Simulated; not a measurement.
What strain tensor (xx, yy, zz, yz, xz, xy) = (+0.17, +1.23, +0.06, +0.59, +1.05, +0.80) % does to CaF2

Start from CaF2 in the fluorite structure (space group Fm-3m, No. 225; a = 5.5110 Å). Axes: x, y, z lie along the cube axes.

One thing is altered: the symmetric strain tensor [0.0017 0.0080 0.0105; 0.0080 0.0123 0.0058; 0.0105 0.0058 0.0006]; the atoms relax in the strained cell.

Computed with DFT with PBE, PAW potentials and a 420 eV plane-wave cutoff, without spin-orbit coupling. Settings: 10×10×10 k-points, 0.05 eV Fermi–Dirac smearing.

```json
[
 {"quantity": "volume per atom", "base": "13.95 Å³", "changed": "14.15 Å³", "shift": "+0.20 Å³"},
 {"quantity": "space group", "base": "Fm-3m (No. 225)", "changed": "P-1 (No. 2)", "shift": "–"},
 {"quantity": "shortest interatomic distance", "base": "2.386 Å", "changed": "2.381 Å", "shift": "-0.005 Å"},
 {"quantity": "energy relative to the base (free energy F)", "base": "0 meV/atom", "changed": "+2.0 meV/atom", "shift": "+2.0 meV/atom"},
 {"quantity": "pressure (mean of the normal stresses, compression positive)", "base": "0.00 GPa", "changed": "-1.04 GPa", "shift": "-1.04 GPa"},
 {"quantity": "band gap", "base": "7.14 eV", "changed": "7.03 eV", "shift": "-0.11 eV"},
 {"quantity": "gap character", "base": "–", "changed": "indirect, V → Γ", "shift": "–"},
 {"quantity": "smallest direct gap", "base": "7.39 eV", "changed": "7.27 eV", "shift": "-0.127 eV"},
 {"quantity": "electron mass", "base": "0.55 mₑ (at Γ)", "changed": "0.55 mₑ (at Γ)", "shift": "–"},
 {"quantity": "valley order (the lowest conduction-band minima on the path, energy above the VBM, named in the base's zone)", "base": "Γ 7.14 eV; X along ⟨100⟩ 8.05 eV", "changed": "Γ 7.03 eV; X along [010] 7.98 eV; X along [100] 7.99 eV; X along [001] 7.99 eV", "shift": "–"},
 {"quantity": "stress (xx, yy, zz, yz, xz, xy; compression positive)", "base": "–", "changed": "(-0.68, -1.87, -0.56, -0.29, -0.56, -0.41) GPa", "shift": "–"}
]
```

Cost of the whole job for the changed cell (relaxation, final SCF and bands): around 70 core-seconds (rough).

Effective masses come from finite differences of ±0.01 Å⁻¹. No phonon test of stability was made. k-point labels follow each cell's own Brillouin zone.
